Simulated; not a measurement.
**CO on the 1x1 (110) surface of rutile SnO2 (cut with top plane O), one in a 2x1 cell, started at the site 'top O'**

Host crystal: rutile SnO2, with a band gap (PBE, scalar-relativistic without spin-orbit coupling).

Method: PBE with D3(BJ) dispersion (plane waves to 420 eV, PAW).

Slab: 50 atoms, 13.1 Å thick at the start under the adsorbate; k 3x3x1, smearing 0.01 eV, dipole-corrected; 22 atoms held, the rest relaxed; held to the start's symmetry, so lower structures may exist; no spin, no spin-orbit, no U. At the end no host atom lies within bonding distance. In D3-corrected PBE this state lies 0.20 eV over the lowest of the starts that converged ('over O at depth 1.3 Å').

```yaml
adsorption energy against CO(g): -0.029 eV
change_of_the_step_from_the_bottom_to_the_top_vacuum_level_against_the_clean_slab: -0.13 eV
energy_released_by_relaxation: 1.95 eV
height of the binding atom over the mean of the host atoms within 0.3 Å of the top one: 3.565 Å
nearest_host_atoms_of_the_binding_atom: O at 3.57 Å, O at 4.81 Å, Sn at 5.02 Å
largest_move_of_a_host_atom: 0.05 Å
cost: roughly 30 core-minutes
```

A negative adsorption energy means that the adsorbate is more stable on the surface than in its reference.
